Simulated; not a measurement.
## A computed series for CsSnI3: response to strain

Consider CsSnI3 in the cubic perovskite structure (space group Pm-3m, No. 221; a = 6.2713 Å). Axes: x, y, z lie along the cube axes.

Strains are applied to the cell and any free atomic positions relax.

Calculations: DFT with PBE, PAW potentials and a 420 eV plane-wave cutoff, no SOC.

Notes on the quantities. pressure: mean of the normal stresses, compression positive; energy relative to the base: free energy F.

```json
[
 {"variant": "base", "band gap": "0.45 eV", "pressure": "0.11 GPa", "energy relative to the base": "0 meV/atom", "volume per atom": "49.33 Å³"},
 {"variant": "uniaxial strain ε_zz = −3.00 %", "band gap": "0.24 eV", "pressure": "0.66 GPa", "energy relative to the base": "+6.8 meV/atom", "volume per atom": "47.85 Å³"},
 {"variant": "uniaxial strain ε_zz = −2.40 %", "band gap": "0.28 eV", "pressure": "0.54 GPa", "energy relative to the base": "+4.4 meV/atom", "volume per atom": "48.15 Å³"},
 {"variant": "uniaxial strain ε_zz = −1.80 %", "band gap": "0.33 eV", "pressure": "0.42 GPa", "energy relative to the base": "+2.6 meV/atom", "volume per atom": "48.44 Å³"},
 {"variant": "uniaxial strain ε_zz = −1.20 %", "band gap": "0.37 eV", "pressure": "0.31 GPa", "energy relative to the base": "+1.3 meV/atom", "volume per atom": "48.74 Å³"},
 {"variant": "uniaxial strain ε_zz = −0.60 %", "band gap": "0.41 eV", "pressure": "0.21 GPa", "energy relative to the base": "+0.4 meV/atom", "volume per atom": "49.03 Å³"}
]
```

With I present, leaving out spin-orbit coupling can change the band edges. Whether these cells are dynamically stable was not tested. Many cubic perovskites are stable only at high temperature; tilts and polar distortions were not tested. A zero or small gap of CsSnI3 under uniaxial strain ε_zz = −3.00 % and CsSnI3 under uniaxial strain ε_zz = −2.40 % can be the functional's error rather than a property of the material.
